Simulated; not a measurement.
Worked example: self-consistent single point of Ni₃Si (P1, 4 atoms in the cell) in the unnamed code.

Level of theory: PBE (plane waves, PAW; the unnamed code).

The change in words: atoms moved at random. Reference geometry:
```yaml
crystal:
  lattice:
    - [3.51807, 0.00000, 0.00000]
    - [0.00000, 3.51807, 0.00000]
    - [0.00000, 0.00000, 3.51807]
  atoms:
    - { symbol: Si, position: [0.00000, 0.00000, 0.00000] }
    - { symbol: Ni, position: [0.00000, 0.50000, 0.50000] }
    - { symbol: Ni, position: [0.50000, 0.00000, 0.50000] }
    - { symbol: Ni, position: [0.50000, 0.50000, 0.00000] }
```

Reference input (self-consistent single point, DFT, PBE, plane waves, default PAW files): kpoints.mp_grid.grid = 9 9 9; hamiltonian.xc = pbe; hamiltonian.pseudopotentials = {kind: paw} (the program's default PAW files); scf.occupations.method = fermi_dirac; scf.occupations.width = 0.05 eV. This run's input differs from it in these lines:

Unnamed-code input:
```diff
@@ -6,6 +6,6 @@
   atoms:
-    - { symbol: Si, position: [0.000000, 0.000000, 0.000000] }
-    - { symbol: Ni, position: [0.000000, 0.500000, 0.500000] }
-    - { symbol: Ni, position: [0.500000, 0.000000, 0.500000] }
-    - { symbol: Ni, position: [0.500000, 0.500000, 0.000000] }
+    - { symbol: Si, position: [-0.006289, 0.005070, 0.019288] }
+    - { symbol: Ni, position: [-0.004295, 0.496244, 0.496657] }
+    - { symbol: Ni, position: [0.500581, 0.019117, 0.489197] }
+    - { symbol: Ni, position: [0.510003, 0.479569, -0.005142] }
 kpoints:
```

Log, with long lists cut:

```
SCF iter   1: F=—  HF=-18156.678230 eV  |F-HF|=—  |Δ(HF+E_count)|=         —  Δρ=3.41e-3  dr2=4.85e-3  ethr=1.77e-3  ⟨swp⟩=5.4  Hψ=45427  notcnv=0
all-band conjugate gradients solve this SCF's bands
preconditioner: auto → Kerker (q_TF=auto, 2.862 Å⁻¹)
SCF iter   2: F=—  HF=-18156.678340 eV  |F-HF|=—  |Δ(HF+E_count)|=   1.10e-4  Δρ=1.87e-3  dr2=1.67e-3  ethr=8.36e-6  ⟨swp⟩=2.1  Hψ=25307  notcnv=0  defer=13
   [... lines left out ...]
SCF iter   4: F=—  HF=-18156.678001 eV  |F-HF|=—  |Δ(HF+E_count)|=   7.34e-5  Δρ=3.34e-4  dr2=6.54e-5  ethr=7.10e-7  ⟨swp⟩=1.4  Hψ=14647  notcnv=0  defer=13
SCF iter   5: F=—  HF=-18156.677938 eV  |F-HF|=—  |Δ(HF+E_count)|=   6.30e-5  Δρ=7.07e-5  dr2=1.79e-6  ethr=1.13e-7  ⟨swp⟩=2.1  Hψ=16128  notcnv=0  defer=13
SCF iter   6: F=—  HF=-18156.677938 eV  |F-HF|=—  |Δ(HF+E_count)|=   8.76e-8  Δρ=1.82e-5  dr2=1.22e-7  ethr=3.08e-9  ⟨swp⟩=2.2  Hψ=19823  notcnv=0  defer=13
SCF iter   7: F=-18156.677938 eV  HF=-18156.677938 eV  |F-HF|=3.58e-8  |Δ(HF+E_count)|=   1.40e-8  Δρ=1.14e-5  dr2=4.20e-8  ethr=1.72e-10  ⟨swp⟩=6.0  Hψ=51707  notcnv=0
SCF 1 converged in 7 iterations: F = -18156.677938 eV  dr2 = 4.20e-8
Free energy (F): -18156.677938 eV
Internal energy: -18156.661002 eV  (E = F + TS)
E sigma→0 (E₀):  -18156.669470 eV
Entropy (-TS):   -0.016936 eV (-4.234 meV/atom)
Fermi energy:    17.296251 eV
--- Forces (eV/Å), atoms counted from 1 ---
  atom   1  Si     0.22828286    -0.34834026    -0.45719924
  atom   2  Ni     0.42565025     0.62726275     0.18372830
  atom   3  Ni    -0.20452324    -1.36612084     0.41037978
  atom   4  Ni    -0.44940119     1.08719983    -0.13692070
--- Stress (GPa, compression-positive) ---
       -0.584793      -0.149451      -0.229421
       -0.149451      -0.378729      -0.204171
       -0.229422      -0.204171       0.277109
  P = ⅓ Tr σ = -0.2288 GPa (-2.288 kbar)
  The stress holds the Pulay correction. Without it, at fixed plane waves, as pw.x and ABINIT print it: P = -0.2831 GPa
```

The run converged in 7 iterations. Against the reference run the free energy goes up by 32.1 meV/atom, the pressure goes from -2.07 to -0.23 GPa and the largest force goes from 0.000 to 1.441 eV/Å.

The starting cell has typed, rounded lattice constants, without a prior relaxation at this level. Its lattice was rescaled by a random factor within 2.5 % of one. For this run, on top of that: atoms moved at random. Spin polarisation is off. Forces in this geometry exceed 1 eV/Å. The unnamed code's pressure includes its estimate of the finite-basis (Pulay) stress.
